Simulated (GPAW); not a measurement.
# Short convergence ladders for zincblende InN (one atom displaced, which lowers the symmetry to R3m; 2 atoms in the cell)

```xyz
2
Lattice="0.0000 2.4775 2.4775 2.4775 0.0000 2.4775 2.4775 2.4775 0.0000" Properties=species:S:1:pos:R:3 pbc="T T T"
In     0.0289     0.0289     0.0289
N      1.2388     1.2388     1.2388
```

Base method: LDA (Perdew-Wang 92), GPAW PAW datasets LDA (gpaw-data 1.0.1) (plane waves; GPAW 25.7.0).

Base settings: mode = pw; ecut = 950 eV; xc = LDA; kpts = 4 4 4; mesh shift (steps) = 0 0 0; occupations.name = fermi-dirac; occupations.width = 0.02 eV; nbands = -4; convergence.bands = -2; symmetry.symmorphic = false.

The count of work is k-points × plane waves × bands × iterations; it is no time. 

**Shifted k-point meshes**

In this ladder: kpts_shift = 0.5 0.5 0.5; nbands = -6; convergence.bands = default.

Only quantities that move along the ladder and can be compared are tabulated.

| kpts | free energy less the last step's (meV/atom) | largest difference of a force vector from the last step's (eV/Å) | count of work / last |
|---|---|---|---|
| 2 2 2 | 25.42 | 0.575 | 0.0073 |
| 4 4 4 | 0.32 | 0.007 | 0.043 |
| 6 6 6 | 0.12 | 0.004 | 0.12 |
| 8 8 8 | 0.05 | 0.002 | 0.26 |
| 10 10 10 | 0.02 | 0.001 | 0.48 |
| 13 13 13 | 0.00 | 0.000 | 1.0 |

Coarsest kpts that holds the forces within 0.02 eV/Å of the last step, with all finer ones: 4 4 4, at 0.043 of the last step's count of work; the step before is off by 0.58 eV/Å.

Coarsest kpts that holds the free energy within 2 meV/atom of the last step, with all finer ones: 4 4 4, at 0.043 of the last step's count of work; the step before is off by 25 meV/atom.

**The width of Fermi-Dirac smearing**

In this ladder: kpts = 7 7 7; nbands = -6; convergence.bands = default.

Narrow widths need finer meshes than wide ones, so the last steps can hold mesh noise.

Only quantities that move along the ladder and can be compared are tabulated; pressure and forces are left out, as mesh noise rules them at narrow widths.

| occupations.width | free energy less the last step's (meV/atom) | energy extrapolated to zero width less the last step's (meV/atom) |
|---|---|---|
| 1 eV | -250.29 | 126.85 |
| 0.5 eV | -26.68 | 17.32 |
| 0.3 eV | -4.99 | 2.31 |
| 0.1 eV | 0.00 | 0.00 |

Widest occupations.width that holds the energy extrapolated to zero width within 2 meV/atom: not settled: the last two steps still differ by 2.3 meV/atom, over half the tolerance, so the ladder does not show it.

Widest occupations.width that holds the free energy within 2 meV/atom: not settled: the last two steps still differ by 5.0 meV/atom, over half the tolerance, so the ladder does not show it.

**The SCF threshold**

In this ladder: nbands = -6; convergence.bands = default. Moved along: convergence.density, convergence.eigenstates.

The mesh stays at the base's, so the ladder's end is converged at best in this setting alone.

Only quantities that move along the ladder and can be compared are tabulated.

| convergence.energy | largest difference of a force vector from the last step's (eV/Å) | count of work / last |
|---|---|---|
| 0.006 eV/electron | 0.012 | 0.13 |
| 6e-05 eV/electron | 0.003 | 0.17 |
| 6e-07 eV/electron | 0.000 | 0.29 |
| 6e-09 eV/electron | 0.000 | 0.38 |
| 6e-12 eV/electron | 0.000 | 0.56 |
| 6e-14 eV/electron | 0.000 | 1.0 |

Coarsest convergence.energy that holds the forces within 0.01 eV/Å of the last step, with all finer ones: 6e-05 eV/electron, at 0.17 of the last step's count of work; the step before is off by 0.012 eV/Å.

On the base run: the starting cell has typed, rounded lattice constants, without a prior relaxation at this level. Its lattice was rescaled by up to half a per cent. One atom was moved a little off its site on purpose. The run gives no clean gap (levels at the Fermi energy touch, overlap or are partly filled at this smearing), which alone does not show that the compound is a metal. Without a gap this mesh is coarse (it stands for a supercell whose shortest vector is 14 Å).

Left out of this page: 1 run of the series outside the window shown, repeating another row's setting, or not comparable.
